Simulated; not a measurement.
For SiGe (model structure, started from the GeS type, Pnma, No. 62, and relaxed to Immm, No. 71, under PBE-D3(BJ) and very nearly so under PBEsol, 8 atoms in the cell), PBEsol (PAW) gives:

- equilibrium volume per atom = 17.36 Å³/atom
- formation enthalpy = 0.264 eV/atom

**Question.** What does PBE-D3(BJ) (plane waves, PAW) give for the same quantities?

**Answer.** 
- equilibrium volume per atom: 17.32 Å³/atom (drops by 0.2 %)
- formation enthalpy: 0.277 eV/atom (increases by 0.013 eV/atom)

Changes are worked out from the printed values.

Unless a cell is named, each level is at its own relaxed cell (PBEsol 17.36, PBE-D3(BJ) 17.32 Å³/atom).

The program's density-functional and Hartree–Fock values are scalar-relativistic unless marked +SOC, with PAW data made under PBE.

A model structure was made by putting elements into a prototype or built by hand; it is no filed structure, need not be a known phase, and can be a saddle point held by its symmetry.
